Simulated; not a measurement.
```
B
1.0
    1.48864    -2.66222     0.00000
    1.48864     2.66222     0.00000
    0.00000     0.00000     3.26387
B
4
Cartesian
  1.48864   0.83098   1.92696
  1.48864  -0.83098   1.33691
  1.48864  -1.83124   2.96885
  1.48864   1.83124   0.29502
```

No spin polarisation.

Calculations: PBE, no spin-orbit coupling. Settings: 13×13×10 k-points, 0.05 eV Fermi–Dirac smearing.

Predict the pressure, band gap and space group.

Pressure: -3.4 GPa
Band gap: zero
Space group: Cmce (No. 64)

For a metal this mesh is rough: anisotropic stresses are uncertain by several tenths of a GPa, and small strain energies follow. Relaxations can't break the symmetry they start with, and stability was not tested.
